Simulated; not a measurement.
## Carrier properties of GaP under load (space group P6_3mc)

```
GaP
1.0
    3.85423     0.00000     0.00000
   -1.92712     3.33786     0.00000
    0.00000     0.00000     6.12589
Ga P
2 2
Cartesian
  0.00000   2.22524  -0.01367
  1.92712   1.11262   3.04927
  0.00000   2.22524   2.31088
  1.92712   1.11262   5.37382
```

Level of theory: r2SCAN with spin-orbit coupling, rigid bands (plane waves, PAW). Condition of this run: uniaxial stress along c of 5.6 GPa (compression positive) (the target of the relaxation). Cell: cell and atoms relaxed with PBEsol, then loaded as said.

```
Item                                                                                                                                                                Result
---------------------------------------------------------------------------------------------------------------------------------------  ---------------------------------
band gap                                                                                                                                                           1.34 eV
electron conductivity mass (300 K, dilute)                                                                                               0.135 (x), 0.135 (y), 1.05 (z) mₑ
hole conductivity mass (300 K, dilute)                                                                                                     0.79 (x), 0.79 (y), 0.26 (z) mₑ
effective density of states N_c (300 K)                                                                                                                        3.6e18 cm⁻³
effective density of states N_v (300 K)                                                                                                                        8.9e18 cm⁻³
density-of-states mass, electrons                                                                                                                                  0.27 mₑ
density-of-states mass, holes                                                                                                                                      0.50 mₑ
Seebeck coefficient, n-type 1e19 cm⁻³, 300 K                                                                                                                     -155 μV/K
Seebeck coefficient, p-type 1e19 cm⁻³, 300 K                                                                                                                      244 μV/K
best p-type power factor at 300 K for τ = 10 fs (best axis; densities from 1e16 to 1e21 cm⁻³ tried, whether or not they can be reached)        7.5 μW/(cm·K²) at 3e20 cm⁻³
```

Rigid bands; masses and Seebeck coefficients take one relaxation time τ for all states and one kind of carrier; polarons and phonon drag are left out. Geometry: cell and atoms relaxed with PBEsol.
